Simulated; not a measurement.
Worked calculations on one periodic cell of amorphous Ge$_{30}$S$_{30}$: Ge30S30, 60 atoms, volume 1522.3 Å³, made by a melt-quench on the CHGNet potential and relaxed with DFT. It is a model cell: composition and starting density were chosen by hand, and all elements were melted together. All values below come from PBE, scalar-relativistic without spin-orbit coupling (plane waves to 420 eV, PAW). Sampling: a 2×2×2 Γ-centred mesh; Fermi-Dirac width 0.05 eV; no spin polarisation. Its volume was held where the quench left it, its shape was free, and it stands at a mean pressure of 0.4 GPa with stress components up to 0.4 GPa; the relaxation ran on one k-point at (1/4, 1/4, 1/4). Its density went from a set 3.43 to 3.43 g/cm³. The cell is small and was quenched far faster than a real film, so it is one sample of the glass.

Total energies at the same level (extrapolated to zero smearing): the glass cell -155920.339 eV at 0.4 GPa; orthorhombic GeS, relaxed, -20790.3263 eV for 8 atoms.

Q: How much energy would crystallisation to that phase release at 0 K?

A: Per atom: -155920.339/60 − (-20790.3263/8) = -2598.6723 − (-2598.7908) = +0.1185 eV. A formula unit has 2 atoms, so this is 2 × 0.1185 = 0.237 eV, or 23 kJ/mol (1 eV = 96.485 kJ/mol). Read it as an upper bound for a slowly cooled glass; no measured value is set beside it.

Bonds are counted up to Ge-Ge 2.82 Å, Ge-S 2.74 Å, S-S 2.39 Å. Counted neighbours: Ge: 1 with 2, 20 with 3, 9 with 4; S: 12 with 2, 18 with 3.

Q: Set the mean coordination against the 8 − N rule, and count mechanical constraints (r/2 for stretching, 2r − 3 for bending at each atom with r ≥ 2) against the 3 degrees of freedom.

A: The rule gives (30 × 4 + 30 × 2)/60 = 3.00; the cell has 176/60 = 2.93. Summing the constraints over the counted atoms gives 260.0/60 = 4.33 per atom, so by this count the network is rigid and over-constrained. The count takes every angle as intact, which overstates rigidity where angles are soft (at over-coordinated atoms).

The cell was scaled and its atoms relaxed again at each volume (one k-point at (1/4, 1/4, 1/4)): 1385.3 Å³, 2.20 GPa; 1522.3 Å³, 0.36 GPa; 1567.9 Å³, -0.06 GPa.

Q: Estimate the bulk modulus over this range from B = −dP/d ln V.

A: Between the ends: −(-0.06 − 2.20) / ln(1567.9/1385.3) = 18 GPa, a mean over the range at 0 K with the atoms relaxed.
